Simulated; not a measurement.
SrTe: response to strain

Start from SrTe in the rock salt structure (space group Fm-3m, No. 225; a = 6.6067 Å). Axes: x, y, z lie along the cube axes.

Strains are applied to the cell and any free atomic positions relax.

Calculations: Kohn–Sham DFT with the PBEsol functional, run with PAW and 420 eV plane waves, spin-orbit coupling left out.

Notes on the quantities. energy relative to the base: free energy F.

```csv
uniaxial strain ε_zz (%),energy relative to the base (meV/atom)
0,0.0
0.5,0.2
1,0.9
1.5,2.0
2,?
2.5,5.4
3,7.7
```

Problem. Fit ΔE = Aε² + Bε³ (ε in %) to the rows shown and predict the withheld row.

Solution. Least squares on the printed values gives A = 0.915 and B = -0.020 meV/atom (largest residual 0.0 meV/atom); this predicts 3.5 meV/atom, and the run gives 3.6 meV/atom, in agreement.

Stability against distortions was not tested.
